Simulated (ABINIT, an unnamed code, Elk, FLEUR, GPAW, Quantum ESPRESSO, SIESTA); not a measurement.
One structure in several programs: KTaO3 (Pm-3m, 5 atoms in the cell)

Self-consistent single point.

```xyz
5
Lattice="3.9949 0.0000 0.0000 0.0000 3.9949 0.0000 0.0000 0.0000 3.9949" Properties=species:S:1:pos:R:3 pbc="T T T"
K      1.9974     1.9974     1.9974
Ta     0.0000     0.0000     0.0000
O      0.0000     1.9974     0.0000
O      1.9974     0.0000     0.0000
O      0.0000     0.0000     1.9974
```

Shared settings, as the unnamed code writes them: kpoints.mp_grid.grid = 6 6 6; scf.occupations.method = fixed. Potentials and cutoffs stand in the table.

```tsv
code	model	gap on the mesh (eV)	cutoff
Quantum ESPRESSO	PBEsol+U, PseudoDojo standard norm-conserving (PBESOL) pseudopotentials	2.497	85 Ry
FLEUR	PBEsol+U, all-electron FLAPW (FLEUR), scalar-relativistic valence	2.480	Kmax 4.7 1/bohr
ABINIT	PBEsol+U, PAW (JTH v2.0 PBE PAW, files made for PBE)	2.451	24 Ha
Elk	PBEsol+U, all-electron FP-LAPW, Elk's shipped species files, default APW+lo basis	2.462	rgkmax 7
unnamed code	PBEsol+U, PAW files made with PBE	2.487	420 eV
GPAW	PBEsol+U, GPAW PAW datasets PBEsol (made by gpaw-setup)	2.618	950 eV
SIESTA	GGA PBEsol+U, numerical atomic orbitals TZP, PseudoDojo PBEsol standard norm-conserving potentials (rewritten from UPF to PSML)	2.257	grid 300 Ry
```

Hubbard term: U of 3 eV on Ta 5d in every program, with ortho-atomic projectors in Quantum ESPRESSO and the unnamed code and each other program's own local projectors.

Gaps are read on the mesh.

On the unnamed code's run: spin-orbit coupling is off. Spin polarisation is off. The U value is a test value, and with U on an open shell several self-consistent states can exist.

The spread over the programs that give each value: gap on the mesh within 0.361 eV.

SIESTA uses small atom-centred bases, whose incompleteness enters pressures, forces and empty levels differently from a plane-wave cutoff. FLEUR and Elk treat all electrons, but the usual bases taken here (sphere radii, linearisation, local orbitals, empty states) were not tested for convergence, so the values are no reference for the others. The same U acts on different projectors in each program, which moves gaps, moments and pressures. In the pressure, ABINIT (by 2.67) lies more than 1 GPa from the median of the plane-wave programs. In the gap, GPAW (by 0.126) and SIESTA (by 0.235) lie more than 0.12 eV from the median of the plane-wave programs.

The starting cell comes from a database of computed structures (which also holds hypothetical and non-ambient phases and stackings), without a prior relaxation at this level.

Keys are those of the unnamed code.
